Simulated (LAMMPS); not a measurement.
Fault surfaces of GaN (wurtzite) on several planes, rigid shifts with relaxation along the normal.

Level of theory: classical force field (static), pair style sw, file GaN.sw, run in LAMMPS.

```csv
plane,largest on the first line,largest on the surface,first line along
basal glide set,9609 mJ/m²,10177 mJ/m²,[100]
basal shuffle set,2630 mJ/m²,3460 mJ/m²,[100]
"prismatic, wide spacing",2740 mJ/m²,4050 mJ/m²,[100]
```

Caution (row basal glide set): at the highest point of the surface the halves have moved 1.58 Å apart, so the energy there is largely that of stretched and broken bonds across the cut, not that of a stable fault.
